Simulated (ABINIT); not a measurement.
A self-consistent single point of Mg2Sn (Fm-3m, 3 atoms in the cell) with ABINIT

Level of theory: PBE, norm-conserving pseudopotentials (PseudoDojo nc-sr-05 PBE standard) (plane waves; ABINIT).

This input was run:

```
# Mg2Sn, PseudoDojo nc-sr-05 PBE standard
pp_dirpath "./"
pseudos "Mg.upf, Sn.upf"
acell 8.8536200579 8.8536200579 8.8536200579
rprim
        -0.0000000000    0.7071067812    0.7071067812
         0.7071067812   -0.0000000000    0.7071067812
         0.7071067812    0.7071067812   -0.0000000000
natom 3
ntypat 2
znucl 12 50
typat 1 1 2
xcart
         1.6564450000    1.6564450000    1.6564450000
         4.9693350000    4.9693350000    4.9693350000
         0.0000000000    0.0000000000    0.0000000000
      Angstrom
ecut 84 Ry
occopt 6
tsmear 0.00367493
nband 23
kptopt 1
ngkpt 7 7 7
nshiftk 1
shiftk 0 0 0
nstep 80
tolvrs 1.0e-11
prtwf 0
prtden 0
```

Output (repeated stretches shortened):

```
 Symmetries : space group Fm -3 m (#225); Bravais cF (face-center cubic)

 -outvars: echo values of preprocessed input variables --------
            acell      8.8536200579E+00  8.8536200579E+00  8.8536200579E+00 Bohr
             ecut      4.20000000E+01 Hartree
              ixc     -101130
         kptrlatt        7    0    0      0    7    0      0    0    7
          kptrlen      6.19753404E+01
            natom           3
            nband          23
            ngfft          54      54      54
             nkpt          20
            nstep          80
             nsym          48
           ntypat           2
           occopt           6
            rprim     -0.0000000000E+00  7.0710678120E-01  7.0710678120E-01
                       7.0710678120E-01 -0.0000000000E+00  7.0710678120E-01
                       7.0710678120E-01  7.0710678120E-01 -0.0000000000E+00
          spgroup         225
           tolvrs      1.00000000E-11
           tsmear      3.67493000E-03 Hartree
            typat      1  1  2
             xred      2.5000000000E-01  2.5000000000E-01  2.5000000000E-01
                       7.5000000000E-01  7.5000000000E-01  7.5000000000E-01
                       0.0000000000E+00  0.0000000000E+00  0.0000000000E+00
            znucl       12.00000   50.00000

== DATASET  1 ==================================================================

 Real(R)+Recip(G) space primitive vectors, cartesian coordinates (Bohr,Bohr^-1):
 R(1)=  0.0000000  6.2604548  6.2604548  G(1)= -0.0798664  0.0798664  0.0798664
 R(2)=  6.2604548  0.0000000  6.2604548  G(2)=  0.0798664 -0.0798664  0.0798664
 R(3)=  6.2604548  6.2604548  0.0000000  G(3)=  0.0798664  0.0798664 -0.0798664
 Unit cell volume ucvol=  4.9073569E+02 bohr^3
 Angles (23,13,12)=  6.00000000E+01  6.00000000E+01  6.00000000E+01 degrees

 getcut: wavevector=  0.0000  0.0000  0.0000  ngfft=  54  54  54
         ecut(hartree)=     42.000   => boxcut(ratio)=   2.09138

12 -101130 1 -1 1510                          pspcod,pspxc,lmax,lloc,mmax
     nproj     2     2     0     0

12 -101130 3 -1 1640                          pspcod,pspxc,lmax,lloc,mmax
     nproj     2     2     2     2

   2.50398972E+03                                ecore*ucvol(ha*bohr**3)

_setup2: Arith. and geom. avg. npw (full set) are    6381.105    6381.095

--- !BeginCycle
solver: {iscf: 7, nstep: 80, nline: 4, wfoptalg: 0, }
tolerances: {tolvrs: 1.00E-11, }
...

     iter   Etot(hartree)      deltaE(h)  residm     vres2
 ETOT  1  -197.18399916367    -1.972E+02 5.546E-01 7.986E+01
 ETOT  2  -197.64568889503    -4.617E-01 1.422E-02 1.231E+01
 ETOT  3  -197.64718845447    -1.500E-03 5.994E-03 8.341E-01
 ETOT  4  -197.64737553385    -1.871E-04 6.342E-04 8.236E-03
 ETOT  5  -197.64737583501    -3.012E-07 4.549E-04 7.057E-04
 ETOT  6  -197.64737590457    -6.955E-08 6.141E-05 4.664E-05
 ETOT  7  -197.64737590644    -1.867E-09 4.023E-05 3.836E-06
 ETOT  8  -197.64737590666    -2.236E-10 2.240E-05 1.986E-07
 ETOT  9  -197.64737590668    -2.188E-11 5.517E-05 5.003E-09
 ETOT 10  -197.64737590668    -1.393E-12 4.822E-05 8.996E-11
 ETOT 11  -197.64737590668    -1.137E-13 9.163E-05 1.178E-12

 At SCF step   11       vres2   =  1.18E-12 < tolvrs=  1.00E-11 =>converged.

 Cartesian components of stress tensor (hartree/bohr^3)
  sigma(1 1)= -1.41447056E-04  sigma(3 2)=  0.00000000E+00
  sigma(2 2)= -1.41447056E-04  sigma(3 1)=  0.00000000E+00
  sigma(3 3)= -1.41447056E-04  sigma(2 1)=  0.00000000E+00

 ----iterations are completed or convergence reached----

 reduced coordinates (array xred) for    3 atoms
       0.250000000000      0.250000000000      0.250000000000
       0.750000000000      0.750000000000      0.750000000000
       0.000000000000      0.000000000000      0.000000000000
 cartesian forces (eV/Angstrom) at end:
    1      0.00000000000000     0.00000000000000    -0.00000000000000
    2     -0.00000000000000    -0.00000000000000     0.00000000000000
    3      0.00000000000000    -0.00000000000000     0.00000000000000
 frms,max,avg= 1.1175681E-28 2.0446542E-28   0.000E+00  0.000E+00  0.000E+00 e/A
 length scales=  8.853620057900  8.853620057900  8.853620057900 bohr
              =  4.685133948156  4.685133948156  4.685133948156 angstroms
 Fermi (or HOMO) energy (hartree) =   0.13397   Average Vxc (hartree)=  -0.33895
 Eigenvalues (hartree) for nkpt=  20  k points:
 kpt#   1, nband= 23, wtk=  0.00292, kpt=  0.0000  0.0000  0.0000 (reduced coord)
  -2.67679   -2.67673   -1.45586   -1.45586   -1.45586   -1.45552   -1.45552   -1.45552
  -0.63997   -0.63997   -0.63997   -0.63837   -0.63837   -0.21094    0.13474    0.13474
   0.13474    0.19911    0.21642    0.21642    0.21642    0.29778    0.33930
      occupation numbers for kpt#   1
   2.00000    2.00000    2.00000    2.00000    2.00000    2.00000    2.00000    2.00000
   2.00000    2.00000    2.00000    2.00000    2.00000    2.00000    0.65062    0.65062
   0.65062    0.00000    0.00000    0.00000    0.00000    0.00000    0.00000
 prteigrs : prtvol=0 or 1, do not print more k-points.

--- !EnergyTerms
comment             : Components of total free energy in Hartree
kinetic             :  1.14734854770429E+02
hartree             :  6.42032891586979E+01
xc                  : -3.79785549079675E+01
Ewald energy        : -9.91396067992324E+01
psp_core            :  5.10252212653266E+00
local_psp           : -1.69481474611474E+02
non_local_psp       : -7.50884000387314E+01
internal            : -1.97647370301746E+02
'-kT*entropy'       : -5.60493676710175E-06
total_energy        : -1.97647375906683E+02
total_energy_eV     : -5.37825861471847E+03
band_energy         : -3.46610738260597E+01
...

-Cartesian components of stress tensor (GPa)         [Pressure=  4.1615E+00 GPa]
- sigma(1 1)= -4.16151536E+00  sigma(3 2)=  0.00000000E+00
- sigma(2 2)= -4.16151536E+00  sigma(3 1)=  0.00000000E+00
- sigma(3 3)= -4.16151536E+00  sigma(2 1)=  0.00000000E+00

 Calculation completed.
```

The run converged in 11 iterations.

The starting cell comes from a database of computed structures (which also holds hypothetical and non-ambient phases and stackings), without a prior relaxation at this level. Its lattice was rescaled by a random factor within 2.5 % of one. With a pressure of about 4 GPa the cell is away from its equilibrium volume at this level.

Cost on one core of a shared machine: roughly 90 s.
